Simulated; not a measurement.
Base system: CuI in the wurtzite structure (space group P6_3mc, No. 186; a = 4.1870 Å, c = 6.8978 Å). Axes: x lies along a and z along c of the hexagonal cell.

Method: PBEsol (plane waves to 420 eV, PAW, no SOC).

Strains are applied to the cell and any free atomic positions relax.

One change was made to it. Results:

The valence-band top at Γ (three highest levels, from the VBM) becomes 0.00, 0.00, -0.10 eV (base: 0.00, 0.00, -0.09 eV); the gap character remains direct at Γ; the energy goes up by 0.6 meV/atom.

Problem. What was done to the base?
A. uniaxial strain ε_yy = +3.86 %
B. tensor shear ε_yz = −1.19 %
C. isotropic strain −5.51 %

Solution. B, tensor shear ε_yz = −1.19 %. For comparison, the valence-band top at Γ in the other runs: isotropic strain −5.51 % gives 0.00, 0.00, -0.13 eV; uniaxial strain ε_yy = +3.86 % gives 0.00, -0.07, -0.10 eV.

With I present, leaving out spin-orbit coupling can change the band edges. No phonon test of stability was made. The final runs are not spin-polarised. This is not the structure that CuI has at room temperature and ambient pressure. k-point labels follow each cell's own Brillouin zone.

The program is an electronic-structure code.
